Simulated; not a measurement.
We look at the energy of the reaction as written. Reaction: 3 cell B → cell A + 3 Si (diamond). Negative: the products are lower in energy.

Cell A: a slab of composition Y9Si51H3 built on Si (diamond, Fd-3m) (111), with 39 atoms on that crystal's sites, 63 atoms, hexagonal cell of 6.70 Å (38.9 Å²), symmetry P1 within 0.02 Å, 30.7 Å thick under 16 Å of vacuum, in-plane vectors held at the crystal's; planes from bottom to top: H3 | Si3 × 12 | Y3 | Si5 | Y3 | Si5 | Y3 | Si5, its two faces unlike (dipole correction applied); foreign atoms: three times H bound to 1 Si at 1.51 Å; Y bound to 9 Si at 2.93–3.21 Å; Y bound to 9 Si at 2.92–3.18 Å; Y bound to 9 Si at 2.92–3.17 Å; Y bound to 10 Si at 2.96–3.33 Å; Y bound to 10 Si at 2.97–3.26 Å and others; spin state with PBE: run without spin, k-point mesh 4×4×1.
```
CELL_PARAMETERS angstrom
      6.69934     0.00000     0.00000
      3.34967     5.80180     0.00000
      0.00000     0.00000    46.47681
ATOMIC_POSITIONS crystal
  H  0.66656 0.00014 0.17168
  H  0.99989 0.33347 0.17168
  H  0.33323 0.66681 0.17168
  Si 0.66656 0.00014 0.20406
  Si 0.99989 0.33347 0.20406
  Si 0.33323 0.66680 0.20406
  Si 0.99990 0.00014 0.22045
  Si 0.33322 0.33347 0.22045
  Si 0.66656 0.66681 0.22045
  Si 0.99988 0.00015 0.27134
  Si 0.33323 0.33347 0.27134
  Si 0.66656 0.66682 0.27134
  Si 0.33323 0.00015 0.28834
  Si 0.66655 0.33348 0.28834
  Si 0.99988 0.66682 0.28834
  Si 0.33327 0.00015 0.33928
  Si 0.66655 0.33344 0.33928
  Si 0.99985 0.66686 0.33928
  Si 0.66657 0.00016 0.35630
  Si 0.99988 0.33349 0.35626
  Si 0.33322 0.66682 0.35626
  Si 0.66659 0.00015 0.40727
  Si 0.99987 0.33350 0.40721
  Si 0.33323 0.66681 0.40721
  Si 0.00007 0.00016 0.42421
  Si 0.33306 0.33364 0.42421
  Si 0.66654 0.66668 0.42421
  Si 0.00015 0.00007 0.47521
  Si 0.33299 0.33363 0.47520
  Si 0.66655 0.66652 0.47521
  Si 0.33381 0.00010 0.49196
  Si 0.66651 0.33287 0.49194
  Si 0.99934 0.66727 0.49194
  Si 0.33563 0.99986 0.54260
  Si 0.66667 0.33068 0.54258
  Si 0.99749 0.66912 0.54258
  Si 0.66683 0.99990 0.56324
  Si 0.99981 0.33315 0.56161
  Si 0.33315 0.66662 0.56163
  Y  0.31898 0.00065 0.60725
  Y  0.66690 0.34647 0.60724
  Y  0.01335 0.65397 0.60725
  Si 0.94661 0.00058 0.65060
  Si 0.99969 0.33199 0.65160
  Si 0.38193 0.28564 0.65004
  Si 0.33141 0.66876 0.65151
  Si 0.66707 0.71613 0.65005
  Y  0.33561 0.00027 0.69533
  Y  0.65946 0.34768 0.69537
  Y  0.00646 0.65234 0.69517
  Si 0.71846 0.00074 0.73952
  Si 0.99989 0.28424 0.74093
  Si 0.33432 0.33320 0.73996
  Si 0.28507 0.71528 0.74038
  Si 0.66739 0.66790 0.73984
  Y  0.34353 0.00321 0.78437
  Y  0.65760 0.34443 0.78429
  Y  0.99937 0.65771 0.78422
  Si 0.66971 0.99616 0.83195
  Si 0.00089 0.02556 0.82733
  Si 0.30703 0.32960 0.82899
  Si 0.33209 0.66487 0.83234
  Si 0.69453 0.63548 0.82905
```

Cell B: a slab of composition Y3Si18H built on Si (diamond, Fd-3m) (111), with 13 atoms on that crystal's sites, 22 atoms, hexagonal cell of 3.87 Å (13.0 Å²), symmetry P3m1 within 0.02 Å, 31.3 Å thick under 15 Å of vacuum, in-plane vectors held at the crystal's; planes from bottom to top: H | Si × 12 | Y | Si2 | Y | Si × 2 | Y | Si × 2, its two faces unlike (dipole correction applied); foreign atoms: H bound to 1 Si at 1.51 Å; Y bound to 10 Si at 2.91–3.08 Å; Y bound to 12 Si at 2.94–3.26 Å; Y bound to 9 Si at 2.91–3.23 Å; spin state with PBE: run without spin, k-point mesh 9×9×1.
```yaml
crystal:
  lattice:
    - [3.86787, 0.00000, 0.00000]
    - [1.93393, 3.34967, 0.00000]
    - [0.00000, 0.00000, 46.47681]
  atoms:
    - { symbol: H, position: [0.66667, 0.66667, 0.17090] }
    - { symbol: Si, position: [0.66667, 0.66667, 0.20330] }
    - { symbol: Si, position: [0.00000, 0.00000, 0.21968] }
    - { symbol: Si, position: [0.00000, 0.00000, 0.27057] }
    - { symbol: Si, position: [0.33333, 0.33333, 0.28752] }
    - { symbol: Si, position: [0.33333, 0.33333, 0.33847] }
    - { symbol: Si, position: [0.66667, 0.66667, 0.35540] }
    - { symbol: Si, position: [0.66667, 0.66667, 0.40635] }
    - { symbol: Si, position: [0.00000, 0.00000, 0.42327] }
    - { symbol: Si, position: [0.00000, 0.00000, 0.47427] }
    - { symbol: Si, position: [0.33333, 0.33333, 0.49107] }
    - { symbol: Si, position: [0.33333, 0.33333, 0.54169] }
    - { symbol: Si, position: [0.66667, 0.66667, 0.56142] }
    - { symbol: Y, position: [0.33333, 0.33333, 0.60707] }
    - { symbol: Si, position: [0.66667, 0.66667, 0.65254] }
    - { symbol: Si, position: [0.00000, 0.00000, 0.64717] }
    - { symbol: Y, position: [0.33333, 0.33333, 0.69386] }
    - { symbol: Si, position: [0.66667, 0.66667, 0.74497] }
    - { symbol: Si, position: [0.00000, 0.00000, 0.73499] }
    - { symbol: Y, position: [0.33333, 0.33333, 0.78527] }
    - { symbol: Si, position: [0.66667, 0.66667, 0.84482] }
    - { symbol: Si, position: [0.00000, 0.00000, 0.82755] }
```

Reference: Si (diamond, Fd-3m), 2 atoms in the cell, the relaxed perfect crystal repeated, atoms not moved again, k-point mesh 9×9×9 on the run's own vectors.

Computed with an electronic-structure code (plane waves, PAW), the program's default PAW set, cutoff 420 eV, 500 eV for r2SCAN. The structures are at rest with PBE, within the held lattices; other levels are single points on them. HSE06 runs on coarser k-point meshes, mended by the PBE difference between the two meshes. Some cells are metallic or hold partly filled levels, where a hybrid on a coarse mesh is less sure. Neutral cells; Fermi-Dirac smearing of at most 0.05 eV in the solids, energies taken to zero width. The lattices are those relaxed with PBE or held as stated, so at other levels the solids can be strained, which adds to the spread. Larger cells are relaxed from a start prepared with the learned potential CHGNet, on a coarser mesh till forces fall under 0.03 eV/Å, which some starts already meet. A dispersion term (D3(BJ), or D4 for r2SCAN) was computed beside these levels and is taken off wherever the name lacks it. Nuclei at rest; no vibrational terms. No structure search was made; lower ones may exist. No correction for cell size. The cells' k-point meshes differ in density, so the last digit is unsettled.

### Question
What is the computed value (PBE)?

### Answer
-2.17 eV, for 3 cell B → cell A + 3 Si (diamond).

### Question
List the value at the remaining levels and say how far they part.

### Answer
| Level | value (eV) | less PBE |
|---|---|---|
| r2SCAN | -1.98 | 0.19 |
| HSE06 | -2.17 | 0.00 |

The levels shown span 0.19 eV, from PBE (-2.17) to r2SCAN (-1.98).

The program is a code for electronic structure.
